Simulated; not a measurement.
NaNbO3 (P4/mbm), the program with PBEsol, rigid bands: N_v = 2.69e20 cm⁻³ at 300 K and a hole conductivity mass of 2.73 mₑ along x (a = (5.48, 0.00, 0.00) Å; b = (0.00, 5.48, 0.00) Å; c = (0.00, 0.00, 3.95) Å).

### Question
For 1e16 holes per cm³ at 300 K, place the Fermi level, estimate the Seebeck coefficient of a parabolic band with constant τ, and give mobility and conductivity for τ = 50 fs.

### Answer
The level lies k_BT ln(N_v/p) = 0.264 eV above the valence-band maximum. S ≈ +(k_B/e)[ln(N_v/p) + 5/2] = 1094 μV/K, against 1099 μV/K from the full bands (mean over directions). μ = eτ/m = 32.2 cm²/(V·s) and σ = peμ = 0.0516 S/cm. τ is assumed, not computed.

Band transport and this doping are assumed; polarons and phonon drag are left out. Spin-orbit coupling is left out; where it splits the top of the valence band, N_v and the p-type Seebeck coefficient come out somewhat high without it.

Formula and space group known from diffraction (Crystallography Open Database), not checked to be the room-temperature form: NaNbO3 (P4/mbm).
